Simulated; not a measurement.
Antifluorite K2O, treated with r²SCAN (plane waves, PAW).

Numerical settings: plane-wave cutoff 560 eV, 10×10×10 k mesh, Fermi–Dirac smearing 0.01 eV, scalar-relativistic PAW data made under PBE.

Energies at three volumes about the minimum:

```
V (Å³/atom)  E − E_lowest (meV/atom)
-----------  -----------------------
21.050                          0.90
21.479                          0.00
21.909                          0.84
```

**Question.** Fit a parabola by hand: where is the minimum, what lattice constant follows, and what is the bulk modulus?

**Answer.** Slopes: (0.00 − 0.90)/(21.479 − 21.050) = -2.098 and (0.84 − 0.00)/(21.909 − 21.479) = 1.953 meV/Å³. Curvature E″ = 2 × (1.953 − (-2.098))/(21.909 − 21.050) = 9.432 meV/Å⁶. From the middle of the first interval, the slope vanishes at V0 = 21.2645 − (-2.098)/9.432 = 21.487 Å³/atom. B = V0 E″ = 21.487 × 9.432 meV/Å³ × 0.1602 GPa per meV/Å³ = 32.5 GPa. With 12 atoms in the cube, a = (12 × 21.487)^(1/3) = 6.365 Å. The full Birch–Murnaghan fit to all volumes gives V0 = 21.479 Å³/atom and B0 = 32.4 GPa.

Measured, for comparison: lattice constant a 6.440 Å (temperature not stated, not corrected to a static lattice; as tabulated in Syrotyuk et al. (2015), arXiv:1510.06546).
